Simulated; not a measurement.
Base system: a 20-atom supercell of ZnSnO₃ (space group R3c, No. 161; a = 5.278 Å, c = 14.009 Å (hexagonal axes)) at its relaxed geometry.

Calculations: PBEsol, without spin-orbit coupling, earlier PAW set.

One neutral defect a cell, atoms relaxed at fixed cell.

One change was made to it. Results:

```tsv
quantity	base	after
gap of the supercell	1.24 eV	1.08 eV
pressure	0.0 GPa	25.5 GPa
largest displacement of a host atom from its site in the perfect cell	–	0.98 Å
total moment of the cell	–	0.0 μB
```

### Question
Name the change that was made.
A. Zn on a O site (antisite)
B. O vacancy
C. Sn interstitial (started 1.83 Å from the nearest host atom)

### Answer
C, Sn interstitial (started 1.83 Å from the nearest host atom). For comparison, the gap of the supercell in the other runs: O vacancy gives 1.58 eV; Zn on a O site (antisite) gives 0.25 eV.

In so small a cell the defect repeats every few ångströms: this is an ordered compound, not a dilute defect. Seeded moments were not kept for Sn interstitial (started 1.83 Å from the nearest host atom), O vacancy and Zn on a O site (antisite).
